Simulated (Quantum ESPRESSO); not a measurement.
A relaxation of the atoms of the (110) slab of KF (cut from a parent of space group no. 225; 16 atoms in the cell) with Quantum ESPRESSO.

Level of theory: PBE, GBRV 1.5 ultrasoft (PBE) pseudopotentials (plane waves; Quantum ESPRESSO).

This input was run:

```fortran
&CONTROL
    calculation = 'relax'
    prefix = 'run'
    outdir = './tmp/'
    pseudo_dir = './'
    forc_conv_thr = 1.2e-03
/
&SYSTEM
    ibrav = 0
    nat = 16
    ntyp = 2
    ecutwfc = 40
    ecutrho = 200
    occupations = 'smearing'
    smearing = 'marzari-vanderbilt'
    degauss = 0.0147
/
&ELECTRONS
    conv_thr = 7.3e-05
    mixing_beta = 0.4
    mixing_mode = 'local-TF'
/
&IONS
/
ATOMIC_SPECIES
K     39.0983  k_pbe_v1.4.uspp.F.UPF
F     18.9984  f_pbe_v1.4.uspp.F.UPF
ATOMIC_POSITIONS {angstrom}
K     0.0008976567    4.7785142995    9.9766036980
K     2.7347891682    2.8408721862    7.9419796131
K     2.6962813070    6.6911621317    7.9820616708
K    -0.0325091491    0.8398549752    9.8933247330
K    -0.0175929969    1.0159171845   13.6371143814
K     2.5948138454    6.6983837154   11.6729637687
K     2.6761350949    2.8713472692   11.7510945795
K     0.0074177622    4.7392668928   13.6854810738
F     0.0259514173    6.6013332328    7.9607984961
F     2.6522370002    0.8999461528    9.9199307400
F     2.6925079237    4.7611901004    9.9454119402
F     0.0433186562    2.9018147506    7.9644324873
F     0.0315631157    2.7954674292   11.7364937220
F     2.6166532424    4.7684116841   13.6372657977
F     2.7657448874    0.9665519591   13.5681767031
F     0.0125564438    6.6433020363   11.7740449644
K_POINTS {automatic}
3 2 1  0 0 0
CELL_PARAMETERS {angstrom}
   5.3751900000     0.0000000000     0.0000000000
   0.0000000000     7.6016670000     0.0000000000
   0.0000000000     0.0000000000    21.6309000000
```

Output, abridged:

```
     Self-consistent Calculation

     iteration #  1     ecut=    40.00 Ry     beta= 0.40

     negative rho (up, down):  5.502E-06 0.000E+00

     total energy              =    -846.50408321 Ry
     estimated scf accuracy    <       1.55522386 Ry

     iteration #  2     ecut=    40.00 Ry     beta= 0.40

     negative rho (up, down):  2.767E-08 0.000E+00

     total energy              =    -846.63412904 Ry
     estimated scf accuracy    <       0.61834741 Ry

     iteration #  3     ecut=    40.00 Ry     beta= 0.40

     total energy              =    -846.54216544 Ry
     estimated scf accuracy    <       0.25166451 Ry

   [... 9 blocks of this kind left out ...]

     iteration # 13     ecut=    40.00 Ry     beta= 0.40
     c_bands:  1 eigenvalues not converged

     negative rho (up, down):  3.962E-05 0.000E+00

     total energy              =    -846.60040500 Ry
     estimated scf accuracy    <       0.00014178 Ry

     iteration # 14     ecut=    40.00 Ry     beta= 0.40

     negative rho (up, down):  6.564E-04 0.000E+00
     End of self-consistent calculation

     the Fermi energy is    -0.2192 ev

!    total energy              =    -846.60039561 Ry
     estimated scf accuracy    <       0.00005962 Ry
     smearing contrib. (-TS)   =      -0.00000000 Ry
     internal energy E=F+TS    =    -846.60039561 Ry

     convergence has been achieved in  14 iterations

     negative rho (up, down):  6.564E-04 0.000E+00

     Forces acting on atoms (cartesian axes, Ry/au):

     atom    1 type  1   force =     0.00035895   -0.00830427   -0.02269779
     atom    2 type  1   force =    -0.00220985    0.00359769    0.00859659
     atom    3 type  1   force =    -0.00081018   -0.00632761    0.00200129
     atom    4 type  1   force =     0.00169007    0.01207765   -0.01612906
     atom    5 type  1   force =     0.00246916   -0.00586645   -0.00312998
   [... lines left out ...]
     Total force =     0.062094     Total SCF correction =     0.016626
     the Fermi energy is    -0.0723 ev
!    total energy              =    -846.62571046 Ry
     Total force =     0.002744     Total SCF correction =     0.002461
     bfgs converged in  18 scf cycles and  17 bfgs steps
     Final energy             =    -846.6257104606 Ry
   [... lines left out ...]
F                0.0144670143        2.8448425312        8.0634962048
F               -0.0025913004        2.8599465499       11.8651753312
F                2.6565041436        4.7510742266       13.5762630067
F                2.7038160072        0.9635667421       13.5665426999
F               -0.0051768163        6.6497666145       11.8771364993
End final coordinates

   JOB DONE.
```

The run converged.  The full log also holds: “c_bands:  4 eigenvalues not converged”. The full log also holds: “SCF correction compared to forces is large: reduce conv_thr to get better values”.

Summary of the result:
| Property | Value |
|---|---|
| Free energy E − TS | -11518.9296 eV |
| Top of the valence band (on the code's own zero) | -2.95 eV |
| Gap on the k-point mesh | 4.60 eV |
| Largest force (vector length) | 0.025 eV/Å |
| Relaxation steps | 17 |

The starting cell comes from a database of computed structures (which also holds hypothetical and non-ambient phases and stackings), without a prior relaxation at this level. The slab is cut from that crystal, and its faces start unrelaxed. Its lattice was rescaled in the plane by a random factor within 2.5 % of one. For this run, on top of that: atoms moved at random. Spin polarisation is off, as suits closed-shell K⁺ and F⁻ ions; a gap of a slab can lie between surface states. The two faces of this cut are equivalent by symmetry before the atoms are moved at random; no dipole correction was used.

Cost on one core of a shared machine: roughly 30 min.
